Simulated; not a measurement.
The reference is C in the diamond structure (space group Fd-3m, No. 227; a = 3.5716 Å). Axes: x, y, z lie along the cube axes.

Now apply this change: tensile biaxial strain of 1.00 % in the plane normal to [001], as in epitaxy on a mismatched substrate; the out-of-plane cell vector and the atoms relax.

Levels (PAW, earlier PAW set): PBE (420 eV, scalar-relativistic without spin-orbit coupling); PBE+SOC (420 eV, noncollinear with spin-orbit coupling).

The geometry is relaxed with PBE.

| Quantity | Result |
|---|---|
| PBE valence-band top at Γ | 0.00, -0.18, -0.18 eV |
| PBE pressure | -7.35 GPa |
| PBE band gap | 3.78 eV |

What does PBE+SOC give at this geometry for the valence-band top at Γ, pressure and band gap?

The valence-band top at Γ (three highest Kramers pairs, from the VBM) becomes 0.00, -0.18, -0.19 eV (PBE: 0.00, -0.18, -0.18 eV); the pressure stays -7.35 GPa; the band gap stays 3.78 eV.

Single points use the geometry relaxed with PBE. Differences between runs with and without spin-orbit coupling are approximate. Whether these cells are dynamically stable was not tested.
